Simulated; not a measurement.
Start from BN in the h-BN type structure (space group P6_3/mmc, No. 194; layered, stacked along the Cartesian z axis).

```
BN
1.0
    2.50046     0.00000     0.00000
   -1.25023     2.16546     0.00000
    0.00000     0.00000     6.41170
B N
2 2
Direct
  0.33333   0.66667   0.25000
  0.66667   0.33333   0.75000
  0.33333   0.66667   0.75000
  0.66667   0.33333   0.25000
```

Calculations: PBEsol-D3(BJ) (plane waves to 420 eV, PAW, scalar-relativistic without spin-orbit coupling).

One change was made to it. Results:

The gap character goes from indirect, k = (0.267, 1/3, 0) in the run's primitive reciprocal basis → M to indirect, K–Γ (17 % along) → L–M (83 % along); the band gap decreases by 0.12 eV (4.08 eV → 3.96 eV); the width of the top valence band increases by 0.15 eV, from 3.30 eV to 3.45 eV; the shortest interatomic distance shrinks by 0.5 pm, from 144.4 pm to 143.9 pm; the smallest direct gap decreases by 0.22 eV (4.49 eV → 4.27 eV).

### Question
Which of these changes matches the shifts?
A. pressure −1 GPa
B. pressure 45 GPa
C. pressure 60 GPa
D. pressure 9 GPa
E. pressure 4.2 GPa

### Answer
E, pressure 4.2 GPa. For comparison, the band gap in the other runs: pressure 9 GPa gives 3.87 eV; pressure 45 GPa gives 3.55 eV; pressure −1 GPa gives 4.16 eV; pressure 60 GPa gives 3.49 eV.

From pressure 45 GPa on, the axis ratios lie over 15 % from the base's, so the cell there is far from its starting form. Load acts through the strain it causes; cell and atoms are relaxed under it. Stability against distortions was not tested. No other phases were tried under pressure.

The program is a code for electronic structure.
